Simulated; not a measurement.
# Pressure series in MnP

Consider MnP (space group Pnma, No. 62; ferromagnetic).

Space group Pnma (No. 62); a = 5.143 Å, b = 3.072 Å, c = 5.795 Å, α = 90.00°, β = 90.00°, γ = 90.00°

```tsv
atom	site	symmetry	x	y	z
Mn	4c	.m.	0.0052	0.2500	0.3044
P	4c	.m.	0.1856	0.2500	0.9326
```

Cell and atoms are relaxed at each pressure.

Method: DFT with PBEsol, PAW potentials and a 420 eV plane-wave cutoff, no spin-orbit coupling.

Notes on the quantities. enthalpy: H = E + PV relative to the base's energy.

| case | enthalpy | shortest interatomic distance | largest site moment |
|---|---|---|---|
| base | – | 2.241 Å | 1.24 μB |
| pressure 0.3 GPa | +0.02 eV/atom | 2.241 Å | 1.23 μB |
| pressure 0.7 GPa | +0.05 eV/atom | 2.240 Å | 1.22 μB |
| pressure 1.5 GPa | +0.11 eV/atom | 2.238 Å | 1.18 μB |
| pressure 3 GPa | +0.20 eV/atom | 2.240 Å | 0.48 μB |
| pressure 5 GPa | +0.34 eV/atom | 2.234 Å | 0.40 μB |

The magnetic state is the one reached from the starting moments; the real material's order can differ, and small cells can't hold many antiferromagnetic ones. Load acts through the strain it causes; cell and atoms are relaxed under it. No phonon test of stability was made. No other phases were tried under pressure. Between 1.5 and 3 GPa the run falls from a high-moment to a low-moment ferromagnetic state. Even without the PV term, the cell relaxed at 3 GPa lies slightly lower in energy than the base, so in PBEsol the high-moment state is only metastable already at zero pressure. The drop in moment shows where the run left that state, not a transition pressure.
